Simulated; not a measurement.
Registries of PtTe2 on PtTe2 (PtTe2 octahedral (1T)); energies are over the lowest registry tried, which need not be among these:

A. parallel, shifted by (2/3,1/3); facing Te atop Te
B. parallel, shifted by (1/3,2/3); facing atoms over hollows or bridges
C. antiparallel, shifted by (1/3,2/3); facing atoms over hollows or bridges
D. antiparallel, no shift; facing Te atop Te
E. parallel, no shift; facing atoms over hollows or bridges

Values marked by level come from PBE+D3(BJ) (plane waves to 420 eV, PAW); PBE (plane waves to 420 eV, PAW); r2SCAN (plane waves to 500 eV, PAW). Geometries and values that name no level are of the first. Spin–orbit coupling is left out; with elements this heavy it can move edges by tenths of an eV. A dipole correction is on.

Order them by energy over the lowest registry, lowest first.

E (0.0 meV/Å²), C (5.3 meV/Å²), B (12.6 meV/Å²), A (26.3 meV/Å²), D (27.9 meV/Å²)
